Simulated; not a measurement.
The reference is Ga$_{2}$O$_{3}$ (space group C2/m, No. 12).

```xyz
10
Lattice="6.2276 -1.5417 0.0000 6.2276 1.5417 0.0000 -1.3923 0.0000 5.7103" Properties=species:S:1:pos:R:3 pbc="T T T"
Ga     0.0133     0.0000     4.5380
Ga    11.0496     0.0000     1.1723
Ga     7.7644     0.0000     1.7940
Ga     3.2986     0.0000     3.9164
O      1.8842     0.0000     0.6235
O      9.1787     0.0000     5.0868
O      1.3778     0.0000     3.2227
O      9.6851     0.0000     2.4876
O      5.8207     0.0000     1.4659
O      5.2422     0.0000     4.2444
```

Cartesian axes are those of the cell as printed.

Method: PBE (plane waves to 420 eV, PAW, no spin-orbit coupling).

Strains are applied to the cell and any free atomic positions relax.

One change was made to it. Results:

| quantity | base | after |
|---|---|---|
| energy relative to the base (free energy F) | 0 meV/atom | +0.9 meV/atom |
| band gap | 2.01 eV | 2.00 eV |
| largest internal atomic displacement | – | 0.014 Å |

**Question.** What was done to the base?
(A) uniaxial strain ε_xx = +1.29 %
(B) strain tensor (xx, yy, zz, yz, xz, xy) = (−1.95, +0.62, +0.48, +1.04, −0.22, −0.02) %
(C) isotropic strain +4.69 %
(D) tensor shear ε_xy = −0.87 %

**Answer.** D, tensor shear ε_xy = −0.87 %. For comparison, the band gap in the other runs: isotropic strain +4.69 % gives 1.03 eV; uniaxial strain ε_xx = +1.29 % gives 1.91 eV; strain tensor (xx, yy, zz, yz, xz, xy) = (−1.95, +0.62, +0.48, +1.04, −0.22, −0.02) % gives 2.08 eV.

Whether these cells are dynamically stable was not tested.

The program is an electronic-structure code.
